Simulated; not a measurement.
**GeSe, response to strain**

Start from GeSe in the GeS type structure (space group Pnma, No. 62; a = 10.520 Å, b = 3.824 Å, c = 4.143 Å; layered, stacked along the Cartesian x axis). Axes: x, y, z lie along a, b, c of the conventional cell.

Strains are applied to the cell and any free atomic positions relax; under biaxial strain the out-of-plane vector relaxes too.

Levels (PAW): PBEsol-D3(BJ) (420 eV, no SOC); r2SCAN (500 eV, no spin-orbit coupling); HSE06 (420 eV, without spin-orbit coupling).

Band gaps by level, all at the geometries relaxed with PBEsol-D3(BJ):

| case | PBEsol-D3(BJ) | r2SCAN | HSE06 |
|---|---|---|---|
| base | 0.11 eV | 0.32 eV | 0.58 eV |
| biaxial strain −2.51 %, plane normal [001], relaxed out of plane | 0.38 eV | 0.58 eV | 0.85 eV |
| biaxial strain +1.37 %, plane normal [001], relaxed out of plane | 0.08 eV | 0.30 eV | 0.56 eV |

Single points use the geometry relaxed with PBEsol-D3(BJ). HSE06 gaps are upper bounds (no full band path). Stability against distortions was not tested. All these gaps are well below the measured gap of GeSe, in part because PBEsol-D3(BJ) makes the cell too small, notably along c.
